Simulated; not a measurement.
Start of a relaxation of a one-dimensional CaS body, 2 atoms a period:

```yaml
crystal:
  lattice:
    - [11.00000, 0.00000, 0.00000]
    - [0.00000, 11.00000, 0.00000]
    - [0.00000, 0.00000, 5.11200]
  atoms:
    - { symbol: Ca, position: [0.50000, 0.50000, 0.00000] }
    - { symbol: S, position: [0.50000, 0.50000, 0.50000] }
```

All values below come from PBE (plane waves to 420 eV, PAW). Mesh 1×1×60. No spin polarisation. One-dimensional cell, images about 11 Å apart. A hypothetical model. Fermi–Dirac width 0.02 eV. The period is free, while symmetry keeps the atoms evenly spaced on a straight line, so buckling of the chain isn't tested.

Task: What does it relax into, and how much energy is released?

Result: The free energy falls by 0.008 eV a period.

```yaml
crystal:
  lattice:
    - [11.00000, 0.00000, 0.00000]
    - [0.00000, 11.00000, 0.00000]
    - [0.00000, 0.00000, 5.05301]
  atoms:
    - { symbol: Ca, position: [0.50000, 0.50000, 0.00000] }
    - { symbol: S, position: [0.50000, 0.50000, 0.50000] }
```
